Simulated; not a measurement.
CsCl-type AlPd (structure not from a measured cell) was calculated with PBE (PAW).

Numerical settings: plane-wave cutoff 520 eV, 18×18×18 k mesh, Fermi–Dirac smearing 0.05 eV, scalar-relativistic PAW data made under PBE.

Computed at the level's own relaxed cell.

**Question.** Estimate the lattice constant a and bulk modulus that the calculation returns.

**Answer.** 
- lattice constant a = 3.076 Å
- bulk modulus = 155 GPa

Note: the relaxation could not lower the start's symmetry, so the cell can be a saddle point above a distorted one; the bulk modulus is −V dP/dV from two relaxed cells at ±2 % in volume.

Cost on a shared machine: roughly 25 core-seconds.
